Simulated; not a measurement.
Start from PbF$_{2}$ in the fluorite structure (space group Fm-3m, No. 225; a = 5.8986 Å).

It is then changed as follows: the cell is scaled by 1.0080 in all directions, atoms relaxed at fixed cell.

Levels (PAW): PBEsol (420 eV, no spin-orbit coupling); r2SCAN (500 eV, scalar-relativistic without spin-orbit coupling); HSE06 (420 eV, no SOC).

One geometry, relaxed with PBEsol, under each level:

```tsv
level	band gap	lowest conduction level above the VBM at special points	pressure
PBEsol	4.31 eV	X 4.31 eV; L 4.94 eV; U 5.22 eV; K 5.22 eV	-1.73 GPa
r2SCAN	4.93 eV	X 4.93 eV; L 5.38 eV; U 5.82 eV; K 5.82 eV	-0.93 GPa
HSE06	[?]	[?]	–
```

Task: Give the withheld HSE06 results.

Result: 
- HSE06, band gap: 5.74 eV
- HSE06, lowest conduction level above the VBM at special points: X 5.74 eV; L 6.28 eV; U 6.65 eV; Γ 8.19 eV

Single points use the geometry relaxed with PBEsol. Their cutoffs differ, which shifts pressures a little. The hybrid gap comes from the SCF mesh plus the semilocal run's edge points and a few special points and is an upper bound. With Pb present, leaving out spin-orbit coupling can change the band edges. The cells carry an imposed strain or load. Whether these cells are dynamically stable was not tested.
